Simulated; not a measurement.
Output of a run (abridged):

```
WARN the atoms were moved onto the symmetric positions of the space group found under crystal.symmetry.tolerance 1.0e-5 (fractional …
WARN dft: RAYON_NUM_THREADS=1 ignored (pool sized by the plan → 1); use --threads N
Pseudopotentials: kind: paw
Pseudopotential: Zr, paw, valence charge 12
Pseudopotential: S, paw, valence charge 6
Crystal: 6 atoms, lattice volume = 488.165 Å³
Basis set: ecut = 420 eV, 9517 PW (Γ), exchange–correlation on 50×96×270 points (8 copies of the dense FFT grid, shifted against one another)
Bands: 30, of which v1, the nominal top of the filled ones, is band 24 counted from 1 (23 counted from 0)
Symmetry: 2 space group operations
k-points: 13 of 36 (time reversal used)
Initial density: superposition of atomic densities (neutral atoms: chi_scale 0, normalization atom), corrected by the library's trained network
Initial wavefunctions: pseudopotential atomic-orbital guess
Eigensolver: davidson
Functional: x = pbe(κ = 0.804, μ = 0.2195149727645171), c = pbe(β = 0.06672455060314922)
SCF iter   1: F=—  HF=-11978.107174 eV  |F-HF|=—  |Δ(HF+E_count)|=         —  Δρ=2.47e-3  dr2=5.25e-2  ethr=1.77e-3  p=-0.000 e·Å  D=-7.78e-8 V/Å  ΔV_dip=0.00 eV  dr2_dipole=7.67e-7  V_vac-E_F(+/−)=5.48/5.48 eV  ⟨swp⟩=6.1  Hψ=1632  notcnv=0
all-band conjugate gradients solve this SCF's bands
efield: sawtooth ramp at fractional position 0.9500 (placed from the atoms, in the widest stretch of the axis that holds none …
preconditioner: auto → LDOS
SCF iter   2: F=—  HF=-11978.112086 eV  |F-HF|=—  |Δ(HF+E_count)|=   4.91e-3  S|Δr|=    0.00e0  Δρ=1.74e-3  dr2=5.00e-2  ethr=1.09e-4  p=0.000 e·Å  D=3.82e-5 V/Å  ΔV_dip=-0.00 eV  dr2_dipole=5.98e-7  V_vac-E_F(+/−)=5.52/5.52 eV  ⟨swp⟩=3.0  Hψ=858  [...]
SCF iter   3: F=—  HF=-11978.107214 eV  |F-HF|=—  |Δ(HF+E_count)|=   4.87e-3  S|Δr|=    0.00e0  Δρ=4.40e-4  dr2=1.81e-3  ethr=1.04e-4  p=0.000 e·Å  D=8.95e-6 V/Å  ΔV_dip=-0.00 eV  dr2_dipole=9.95e-8  V_vac-E_F(+/−)=5.49/5.49 eV  ⟨swp⟩=2.0  Hψ=527  [...]
SCF iter   4: F=—  HF=-11978.107518 eV  |F-HF|=—  |Δ(HF+E_count)|=   3.05e-4  S|Δr|=    0.00e0  Δρ=3.58e-4  dr2=2.41e-3  ethr=3.76e-6  p=0.000 e·Å  D=1.35e-6 V/Å  ΔV_dip=-0.00 eV  dr2_dipole=3.83e-9  V_vac-E_F(+/−)=5.51/5.51 eV  ⟨swp⟩=2.3  Hψ=631  [...]
SCF iter   5: F=—  HF=-11978.107450 eV  |F-HF|=—  |Δ(HF+E_count)|=   6.81e-5  S|Δr|=    0.00e0  Δρ=1.26e-4  dr2=2.17e-4  ethr=3.76e-6  p=-0.000 e·Å  D=-1.75e-6 V/Å  ΔV_dip=0.00 eV  dr2_dipole=6.64e-10  V_vac-E_F(+/−)=5.51/5.51 eV  ⟨swp⟩=2.0  Hψ=436  [...]
SCF iter   6: F=—  HF=-11978.107440 eV  |F-HF|=—  |Δ(HF+E_count)|=   1.04e-5  S|Δr|=    0.00e0  Δρ=4.33e-5  dr2=2.48e-5  ethr=4.53e-7  p=-0.000 e·Å  D=-4.88e-7 V/Å  ΔV_dip=0.00 eV  dr2_dipole=1.34e-10  V_vac-E_F(+/−)=5.51/5.51 eV  ⟨swp⟩=2.3  Hψ=573  [...]
SCF iter   7: F=—  HF=-11978.107655 eV  |F-HF|=—  |Δ(HF+E_count)|=   2.15e-4  S|Δr|=    0.00e0  Δρ=1.38e-5  dr2=1.76e-6  ethr=5.16e-8  p=-0.000 e·Å  D=-7.97e-7 V/Å  ΔV_dip=0.00 eV  dr2_dipole=1.85e-9  V_vac-E_F(+/−)=5.51/5.51 eV  ⟨swp⟩=2.5  Hψ=594  [...]
SCF iter   8: F=—  HF=-11978.107655 eV  |F-HF|=—  |Δ(HF+E_count)|=   7.09e-7  S|Δr|=    0.00e0  Δρ=3.98e-6  dr2=1.22e-7  ethr=3.67e-9  p=0.000 e·Å  D=7.24e-8 V/Å  ΔV_dip=-0.00 eV  dr2_dipole=2.86e-11  V_vac-E_F(+/−)=5.51/5.51 eV  ⟨swp⟩=2.0  Hψ=547  [...]
SCF iter   9: F=-11978.107655 eV  HF=-11978.107655 eV  |F-HF|=1.56e-8  |Δ(HF+E_count)|=   7.43e-8  S|Δr|=    0.00e0  Δρ=1.37e-6  dr2=1.57e-8  ethr=2.08e-10  p=-0.000 e·Å  D=-1.70e-7 V/Å  ΔV_dip=0.00 eV  dr2_dipole=3.15e-12  V_vac-E_F(+/−)=5.51/5.51 [...]
SCF 1 converged in 9 iterations: F = -11978.107655 eV  dr2 = 1.57e-8
SCF converged after 9 iterations
Stability not checked (fill_not_monotonic)
Free energy (F): -11978.107655 eV
Harris-Foulkes:  -11978.107655 eV  (|F-HF|=1.56e-8)
Internal energy: -11978.103188 eV  (E = F + TS)
E sigma→0 (E₀):  -11978.106538 eV
Entropy (-TS):   -0.004468 eV (-0.745 meV/atom)
Fermi energy:    -1.654757 eV
Step filling:    the computed levels leave a gap of 0.0335 eV = 0.3 smearing widths
Dipole field:    D = 0.000001 V/Å  (p = 0.000004 e·Å, saw-weighted, corrected)
Work function:   Φ+ = 5.5093 eV   Φ− = 5.5094 eV
Levels:          The Fermi level and band energies are counted from a zero that moves with the ramp; work functions are not
--- Per-component energies (eV) ---
  E_band       = -762.461824
  E_kinetic    = 1074.491816
  E_local      = -15399.322379  (includes V_loc(G=0)·N_el)
  E_nonlocal   = 273.072744
  E_hartree    = 7094.026851
  E_xc         = -702.971279
  E_vxc        = -719.432018  (∫ρ·V_xc dr)
  E_paw        = -8308.136853  (= ΣΔE_a)
  E_vpaw       = -179.318940  (= ΣTr[D̂ρ^β])
  E_aug_tail   = 0.000056  (compensation charges beyond the density's cutoff)
  E_efield     = 0.000000  (sawtooth field / dipole correction)
  E_vefield    = 0.000000  (∫n·V_field dr)
  E_ewald      = 3990.735857
  E_smearing   = -0.004468  (= −TS)
  E_closure    = -0.000000  (closes the sum)
  Σ components = -11978.107655   (vs F -11978.107655, Δ=0.00e0)
--- Forces (eV/Å), atoms counted from 1 ---
  atom   1  Zr     0.00000000     3.26051387     0.77882205
  atom   2  Zr    -0.00000000    -3.26051821    -0.77882801
  atom   3  S      0.00000000     0.28240595     0.79071989
  atom   4  S     -0.00000000    -2.42062722     0.77892904
  atom   5  S      0.00000000     2.42064772    -0.77893707
  atom   6  S     -0.00000000    -0.28241273    -0.79070281
  max |Σ_I F_I| component: 9.38e-6 eV/Å
--- Band table (eV; the first three rows and the last of 13) ---
  k-point 0: bands = ["-51.6161", "-51.6076", "-29.7917", "-29.7639", "-29.6242", "-29.5975", "-29.4436", "-29.3742", "-14.7014", "-14.2194", "-12.4316", "-12.3675", "-6.0546", "-5.9727", "-5.3125", "-4.8056", "-4.4757", "-4.4310", "-3.3704", [...]
  k-point 1: bands = ["-51.6161", "-51.6076", "-29.7917", "-29.7639", "-29.6242", "-29.5975", "-29.4436", "-29.3742", "-14.6817", "-14.2364", "-12.4338", "-12.3757", "-5.9974", "-5.9455", "-5.3413", "-4.8137", "-4.5360", "-4.4170", "-3.3560", [...]
  k-point 2: bands = ["-51.6161", "-51.6076", "-29.7916", "-29.7640", "-29.6242", "-29.5975", "-29.4436", "-29.3743", "-14.6361", "-14.2768", "-12.4341", "-12.3958", "-6.0177", "-5.7068", "-5.3825", "-4.8284", "-4.7381", "-4.3903", "-3.3414", [...]
  k-point 12: bands = ["-51.6042", "-51.6042", "-29.7731", "-29.7731", "-29.7335", "-29.7335", "-29.3966", "-29.3966", "-14.2303", "-14.1645", "-12.1297", "-12.1208", "-6.1681", "-6.0749", "-5.2030", "-5.1430", "-4.7991", "-4.4199", "-3.3575", [...]
```

The structure:

```xyz
6
Lattice="3.7010 0.0000 0.0000 -1.8505 6.8526 0.0000 0.0000 0.0000 19.2485" Properties=species:S:1:pos:R:3 pbc="T T T"
Zr     0.9252     6.7450     8.2115
Zr    -0.9252     5.2459    11.0370
S      0.9252     4.4719     9.4229
S      2.7757     2.1655     7.0000
S      2.7757     2.9728    12.2485
S      0.9252     0.6664     9.8256
```

Problem. Reconstruct the input of this run.

Solution. Other spellings and defaults could give the same log, and not every line can be read from it. The input that was run (DFT, PBE, plane waves, default PAW files):

Input:
```yaml
# ZrS2
crystal:
  lattice:
    - [3.70097800, 0.00000000, 0.00000000]
    - [-1.85048900, 6.85256100, 0.00000000]
    - [0.00000000, 0.00000000, 19.24850000]
  atoms:
    - { symbol: Zr, position: [0.74215200, 0.98430400, 0.42660500] }
    - { symbol: Zr, position: [0.13276700, 0.76553400, 0.57339500] }
    - { symbol: S, position: [0.57629700, 0.65259500, 0.48953900] }
    - { symbol: S, position: [0.90800700, 0.31601300, 0.36366500] }
    - { symbol: S, position: [0.96691200, 0.43382400, 0.63633500] }
    - { symbol: S, position: [0.29862100, 0.09724300, 0.51046100] }
basis:
  ecutwfc: 420.0 eV
kpoints:
  mp_grid:
    grid: [6, 6, 1]
hamiltonian:
  xc: pbe
  pseudopotentials:
    kind: paw
efield:
  axis: 3
  dipole_correction: true
scf:
  occupations:
    method: methfessel_paxton
    width: 0.1 eV
output:
  forces: true
  eigenvalues: true
```

The starting cell comes from a database of computed structures (which also holds hypothetical and non-ambient phases and stackings), without a prior relaxation at this level. The slab is cut from that crystal, and its faces are unrelaxed. Its lattice was rescaled in the plane by a random factor within 2.5 % of one. Spin polarisation is off, though cut faces can carry moments; the slab shows no gap. Forces in this geometry exceed 1 eV/Å.

The program is an electronic-structure code.
